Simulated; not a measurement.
Given:

```yaml
crystal:
  lattice:
    - [3.96987, 0.00000, 0.00000]
    - [0.00000, 3.96987, 0.00000]
    - [0.00000, 0.00000, 3.96987]
  atoms:
    - { symbol: Ba, position: [0.50000, 0.50000, 0.50000] }
    - { symbol: Ti, position: [0.00000, 0.00000, 0.00000] }
    - { symbol: O, position: [0.50000, 0.00000, 0.00000] }
    - { symbol: O, position: [0.00000, 0.50000, 0.00000] }
    - { symbol: O, position: [0.00000, 0.00000, 0.50000] }
```

Level of theory: PBEsol with spin-orbit coupling, rigid bands (plane waves, PAW). How the cell was made: cell and atoms relaxed with PBEsol.

Predict the hole conductivity mass (n e² τ/σ) at 300 K, by direction if it differs.

1.87 mₑ.

Predict the electron conductivity mass (n e² τ/σ) at 300 K, by direction if it differs.

0.69 mₑ.

And the band gap?

1.80 eV at this level; semilocal functionals usually fall short of the measured gap.

Rigid bands, one relaxation time for all states, no polarons.

BaTiO3 (Pm-3m) is not the form stable at room temperature and pressure; it is a metastable, high-pressure, high- or low-temperature or hypothetical form.
